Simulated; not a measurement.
Start from WSe$_{2}$ in the 2H-MoS2 type structure (space group P6_3/mmc, No. 194; a = 3.2995 Å, c = 13.1475 Å; layered, stacked along the Cartesian z axis).

Structures relaxed with DFT with r2SCAN+rVV10, PAW potentials and a 500 eV plane-wave cutoff, no spin-orbit coupling, earlier PAW set.

Base:

Simulated powder pattern, Mo Kα, λ = 0.71073 Å (kinematic, ideal powder, no thermal factors, no anomalous dispersion; the 10 strongest lines at most, above 2 %, up to 2θ = 40°):

| 2θ (°) | I/Imax (%) | hkl |
|---|---|---|
| 6.20 | 84 | (002) |
| 14.29 | 34 | (100) |
| 15.59 | 15 | (102) |
| 17.08 | 100 | (103) |
| 21.17 | 53 | (105) |
| 24.88 | 31 | (110) |
| 25.66 | 16 | (112) |
| 30.33 | 20 | (203) |
| 35.54 | 21 | (118) |
| 39.62 | 17 | (213) |

It is then changed as follows: every Se is replaced by Mo, then cell and atoms are relaxed.

Problem. Predict the new powder pattern.

Solution. 
Simulated powder pattern, Mo Kα, λ = 0.71073 Å (kinematic, ideal powder, no thermal factors, no anomalous dispersion; the 10 strongest lines at most, above 2 %, up to 2θ = 40°):

| 2θ (°) | d (Å) | I/Imax (%) | hkl |
|---|---|---|---|
| 5.52 | 7.376 | 18 | (002) |
| 16.62 | 2.459 | 32 | (006) |
| 17.23 | 2.372 | 22 | (100) |
| 17.46 | 2.342 | 6.8 | (101) |
| 19.15 | 2.136 | 100 | (103) |
| 24.03 | 1.707 | 18 | (106) |
| 30.08 | 1.369 | 18 | (110) |
| 30.56 | 1.348 | 26 | (109) |
| 34.56 | 1.196 | 23 | (116) |
| 35.91 | 1.153 | 16 | (203) |

The indices refer to each structure's own conventional cell; one index is shown for lines that coincide.

No phonon test of stability was made. As relaxed here, Mo2W is a hypothetical phase, not in the database extracts checked. The final runs are not spin-polarised. Mo2W changed shape or symmetry markedly on relaxing and may have left the parent's structure type.
